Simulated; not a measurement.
Step 3 of the relaxation of Cu interstitial in polar orthorhombic HfO2 (PBE cell), charge +1: positions (Å) and forces (eV/Å). Method: HSE06, PAW (plane waves to 420 eV). Γ-point k-points, no spin polarisation. The relaxation began from a geometry prepared with PBE, with small random moves. Other starts of this defect can end lower.

```
97
Lattice="10.5877 0.0000 0.0000 0.0000 10.1382 0.0000 0.0000 0.0000 10.2024" Properties=species:S:1:pos:R:3:forces:R:3 pbc="T T T"
Hf     0.1646     1.3421     1.3251    0.1631    0.1045   -0.1305
Hf     2.4748     1.2782     3.8844   -0.0583    0.0882    0.0126
Hf     2.8328     3.7094     1.2463    0.1068   -0.2048    0.1178
Hf     5.1563     3.7216     3.8931   -0.0575    0.0138   -0.0219
O      0.7096     0.3241     3.1233    0.0199    0.0753    0.0558
O      1.2254     2.7083     0.0273   -0.1466    0.0475   -0.1317
O      1.4740     2.6639     2.5280   -0.1483   -0.0513    0.2520
O      1.9171     0.3382     0.5699    0.0179   -0.1601   -0.0007
O      3.4533     4.8734     3.0450    0.2359    0.2102   -0.2311
O      3.8649     2.3431     0.0508    0.0649   -0.0584   -0.1710
O      4.0835     2.4058     2.5993    0.1904   -0.0555    0.1393
O      4.5998     4.7142     0.5784   -0.0068    0.1721    0.0004
Hf     0.1606     1.3384     6.4366    0.1445   -0.0513    0.1885
Hf     2.4795     1.3254     8.9852   -0.1608    0.1865    0.0875
Hf     2.8929     3.7234     6.5550   -0.0411    0.1539    0.0396
Hf     5.1734     3.7257     8.9989    0.0010   -0.0874    0.1050
O      0.7314     0.3323     8.2288   -0.0892   -0.1383   -0.0062
O      1.1324     2.6728     5.1051    0.0402    0.2209   -0.2240
O      1.4628     2.6917     7.6903    0.0092    0.0719   -0.0660
O      1.9234     0.3283     5.6974    0.0110    0.0059   -0.1141
O      3.4027     4.7332     8.3012   -0.0540   -0.0055   -0.1077
O      3.8290     2.3254     5.1896    0.1593    0.0759   -0.0398
O      4.1180     2.3696     7.7298    0.0885   -0.0086   -0.0681
O      4.5939     4.7296     5.7030    0.0130   -0.0119    0.0207
Hf     0.1681     6.4013     1.3402   -0.0355   -0.0347   -0.0942
Hf     2.4939     6.6052     3.8693    0.0663   -0.1127    0.0774
Hf     2.8265     8.8026     1.2961    0.0470    0.0730   -0.0335
Hf     5.1437     8.8007     3.8868   -0.0204   -0.0066    0.0220
O      0.7138     5.3879     3.1732    0.0107    0.0732    0.0173
O      1.2039     7.7673     0.0423    0.0733    0.0000   -0.0343
O      1.4288     7.8198     2.5725   -0.0342   -0.1255    0.0644
O      1.9097     5.3939     0.5674    0.0933    0.0641    0.0164
O      3.3717     9.7963     3.1165   -0.0071    0.0340    0.0561
O      3.8577     7.4248     0.0485   -0.0566   -0.0657   -0.0007
O      4.0880     7.4724     2.5959    0.0221   -0.0838   -0.0037
O      4.5716     9.8082     0.5814    0.0322   -0.0188   -0.0277
Hf     0.1810     6.4151     6.4292    0.0426    0.0214   -0.0332
Hf     2.4701     6.4262     8.9893   -0.1091    0.1648   -0.0656
Hf     2.8318     8.8122     6.4625   -0.0452   -0.1840    0.0164
Hf     5.1427     8.7827     8.9878   -0.0606   -0.0270    0.0110
O      0.7280     5.4021     8.2253   -0.0008   -0.1123   -0.0102
O      1.2161     7.8001     5.1366   -0.1067    0.0282   -0.1348
O      1.4406     7.7822     7.6867    0.0255   -0.0154    0.1249
O      1.9622     5.4408     5.7376    0.0474   -0.2663   -0.0362
O      3.3812     9.7973     8.2494    0.0136   -0.0218   -0.0790
O      3.8595     7.4601     5.1549    0.0252    0.0003   -0.1101
O      4.0940     7.4242     7.6984    0.0945    0.0088    0.0814
O      4.5782     9.7998     5.6895   -0.0295    0.0783   -0.0409
Hf     5.4602     1.3505     1.3386   -0.0923    0.1037   -0.0048
Hf     7.7404     1.3261     3.8812   -0.0601    0.0177   -0.0016
Hf     8.0914     3.7052     1.3028    0.0415    0.0047   -0.0298
Hf    10.2087     3.7085     3.8975    0.0058    0.1487   -0.0863
O      5.9941     0.3504     3.1363   -0.0048   -0.0299    0.0354
O      6.5162     2.7038     0.0643   -0.0155    0.0232   -0.0410
O      6.7260     2.7209     2.6062   -0.0087   -0.0208    0.0609
O      7.2154     0.3363     0.5956    0.0123   -0.0844   -0.0226
O      8.6150     4.7426     3.1180   -0.0546   -0.0057   -0.0841
O      9.1593     2.3464     0.0405   -0.0475    0.0487   -0.0046
O      9.3294     2.3228     2.5877    0.0717    0.0232    0.0513
O      9.8751     4.7122     0.6060   -0.1018    0.0491   -0.0386
Hf     5.4602     1.3365     6.4337    0.1342    0.0186    0.1444
Hf     7.7794     1.3212     8.9924   -0.0314    0.0600    0.0365
Hf     8.0845     3.7285     6.4718   -0.0167    0.0147   -0.0038
Hf    10.4210     3.7243     8.9810    0.0639   -0.1082    0.1517
O      6.0181     0.3297     8.2434    0.0070   -0.0956   -0.0150
O      6.4892     2.7040     5.1631   -0.2059    0.0156   -0.0423
O      6.7512     2.6895     7.7227    0.0092    0.0619   -0.0720
O      7.2033     0.3218     5.6829    0.0529   -0.0355   -0.0274
O      8.6630     4.7238     8.2623    0.0274    0.0264   -0.0358
O      9.0765     2.3726     5.1513    0.0542   -0.0331    0.0510
O      9.4027     2.3587     7.6986   -0.0428    0.0511   -0.0881
O      9.8314     4.7363     5.6797    0.0406    0.0920    0.1107
Hf     5.4616     6.4054     1.3407    0.1001    0.0015    0.0563
Hf     7.7569     6.4428     3.8889   -0.0067   -0.0002    0.0077
Hf     8.1107     8.7856     1.3232    0.0723   -0.0797    0.0193
Hf    10.3870     8.8038     3.8724   -0.0604   -0.1082    0.1151
O      6.0207     5.4147     3.1494   -0.0294    0.0183   -0.0558
O      6.5038     7.7648     0.0510   -0.0429    0.0619    0.0173
O      6.7307     7.7876     2.6014   -0.0585    0.0174   -0.0228
O      7.2097     5.3991     0.5801    0.0473   -0.0563   -0.0208
O      8.6372     9.7833     3.1360    0.0135    0.0983    0.0402
O      9.1573     7.4169     0.0528   -0.0624   -0.0290   -0.0453
O      9.3725     7.4195     2.6007    0.1023   -0.0721   -0.0327
O      9.8612     9.7947     0.5847    0.0273    0.0259   -0.0161
Hf     5.4857     6.4177     6.4413   -0.0808   -0.0161    0.0149
Hf     7.7817     6.4166     8.9883   -0.0256    0.0812    0.0787
Hf     8.1145     8.7892     6.4355    0.0665   -0.0218    0.0602
Hf    10.4206     8.7839     8.9823    0.0059   -0.0035    0.0261
O      6.0429     5.3957     8.2186   -0.0458   -0.0738    0.0125
O      6.5018     7.7792     5.1516    0.0036    0.0140   -0.0217
O      6.7476     7.7739     7.7047    0.0019    0.0389   -0.0363
O      7.2190     5.4055     5.6840    0.0588   -0.0342    0.0164
O      8.6723     9.7944     8.2380   -0.0403    0.0328   -0.0560
O      9.1483     7.4411     5.1483   -0.0360   -0.0618    0.0271
O      9.3929     7.4255     7.6983   -0.0023   -0.0519   -0.0063
O      9.8593     9.8100     5.6771   -0.0282    0.1142   -0.0174
Cu     2.1490     4.0390     4.0633   -0.4097   -0.3075    0.3271
```

The cell's energy here lies 0.064 eV above the relaxed end, reached after 8 steps.
